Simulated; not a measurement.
The parent structure is ZnS in the zinc blende structure (space group F-43m, No. 216).

```yaml
crystal:
  lattice:
    - [0.00000, 2.72172, 2.72172]
    - [2.72172, 0.00000, 2.72172]
    - [2.72172, 2.72172, 0.00000]
  atoms:
    - { symbol: Zn, position: [0.00000, 0.00000, 0.00000] }
    - { symbol: S, position: [0.25000, 0.25000, 0.25000] }
```

Cartesian axes are those of the cell as printed.

Calculations: PBE, PAW, 420 eV (no spin-orbit coupling).

The change: uniaxial strain ε_zz = −1.00 %, all other strain components held at zero, atoms relaxed at fixed cell.

Task: What happens to the stress?

Result: The stress (xx, yy, zz, yz, xz, xy; compression positive) comes out as (0.58, 0.58, 0.99, 0.00, 0.00, 0.00) GPa.

Task: Predict the new energy relative to the base.

Result: The energy increases by 0.6 meV/atom.

Stability against distortions was not tested.
